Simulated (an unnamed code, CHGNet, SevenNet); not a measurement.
Elastic constant C11 of white tin (β-Sn): levels of theory against measurement

Reference value: 75.3 GPa (measured, temperature not stated, not corrected to a static lattice; as tabulated in Blaschke (2018), arXiv:1804.01586).

### Question
What do CHGNet-r²SCAN, SevenNet-l3i5, LDA, PBE, PBEsol give, and how far is each from the reference?

### Answer

```csv
level (code),value (GPa),cell (Å³/atom),difference (%)
CHGNet-r²SCAN (CHGNet),46.1,33.01,-39
SevenNet-l3i5 (SevenNet),70.3,28.37,-6.6
LDA (unnamed code),76.0,26.17,+0.9
PBE (unnamed code),56.6,28.41,-25
PBEsol (unnamed code),68.3,26.88,-9.3
```

The reference's temperature isn't stated, so close values are not ranked against it. Off by more than 25 % (a bound picked here): CHGNet-r²SCAN (-39 %). Its cell didn't stay white tin when relaxed: c came out nearly as long as a, where white tin's c is only a little over half of a. Its 46.1 GPa therefore belongs to another, distorted structure, and the miss is first one of structure, not of stiffness.

The measured value isn't corrected to a static lattice, so vibrations enter the comparison. A static lattice is as a rule stiffer than a warm one, by over a tenth in soft solids.  Each level is taken at its own relaxed cell. The unnamed code's density-functional and Hartree–Fock values are scalar-relativistic unless marked +SOC, with PAW data made under PBE.

Machine-learned potentials (CHGNet-r²SCAN, SevenNet-l3i5) are trained on DFT data, which may include these solids.

Differences are worked out from the printed values.

The unnamed code is a quantum-chemistry and plane-wave program.
